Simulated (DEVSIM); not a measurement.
System: abrupt GaP p-n junction, at 300 K.

```
layer (left to right)  material  thickness (μm)  Nd (cm⁻³)  Na (cm⁻³)  τn (s)  τp (s)
---------------------  --------  --------------  ---------  ---------  ------  ------
1                           GaP           0.300          -     2.4e17  1.1e-7  1.1e-7
2                           GaP            20.0     1.2e15          -  1.1e-7  1.1e-6
```

Left contact: ohmic. Right contact: ohmic. Voltage is applied to the left contact. Recombination: SRH at mid-gap, radiative, Auger. Mobility is constant in doping.

This is a model device: material constants are rounded textbook-type values typed into the input, and sizes, dopings and lifetimes were drawn at random. Values at 300 K.

| parameter | GaP |
|---|---|
| gap (eV) | 2.26 |
| affinity (eV) | 3.8 |
| permittivity | 11.1 |
| Nc (cm⁻³) | 1.8e19 |
| Nv (cm⁻³) | 1.9e19 |
| μn (cm²/Vs) | 250 |
| μp (cm²/Vs) | 150 |
| B (cm³/s) | 1e-13 |
| Cn (cm⁶/s) | 1e-30 |
| Cp (cm⁶/s) | 1e-30 |

DEVSIM, 1D drift-diffusion, Boltzmann statistics, complete ionisation; no tunnelling, impact ionisation, image-force lowering or self-heating.

Problem. Tabulate band edges, carrier densities and field at 2.05 V on the left contact.

Solution. Energies count from the Fermi level of the right contact; mesh points crowd at the junctions.

```csv
x (μm),Ec (eV),Ev (eV),n (cm⁻³),p (cm⁻³),field (V/cm)
0.000,0.097,-2.163,< 1e2,2.4e17,≈ 0
0.02444,0.097,-2.163,4.3e13,2.4e17,≈ 0
0.06631,0.097,-2.163,1.2e14,2.4e17,≈ 0
0.1470,0.097,-2.163,2.6e14,2.4e17,≈ 0
0.2444,0.097,-2.163,4.3e14,2.4e17,-34
0.2832,0.094,-2.166,5.7e14,2.1e17,-4200
0.3043,0.063,-2.197,1.9e15,6.5e16,-20000
0.3482,0.025,-2.235,8.5e15,1.5e16,-3200
0.4263,0.017,-2.243,1.2e16,1.1e16,-120
0.5889,0.018,-2.242,1.2e16,1.1e16,50
0.9013,0.019,-2.241,1.2e16,1.0e16,51
1.938,0.025,-2.235,1.1e16,9.9e15,53
3.597,0.034,-2.226,1.0e16,9.1e15,57
7.187,0.056,-2.204,8.6e15,7.4e15,69
14.66,0.123,-2.137,5.2e15,4.0e15,120
17.49,0.163,-2.097,3.7e15,2.5e15,180
18.96,0.194,-2.066,2.7e15,1.5e15,260
19.67,0.215,-2.045,2.1e15,8.8e14,370
20.07,0.233,-2.027,1.6e15,4.1e14,560
20.20,0.242,-2.018,1.4e15,2.0e14,670
20.26,0.246,-2.014,1.3e15,8.2e13,710
20.30,0.249,-2.011,1.2e15,< 1e2,720
```
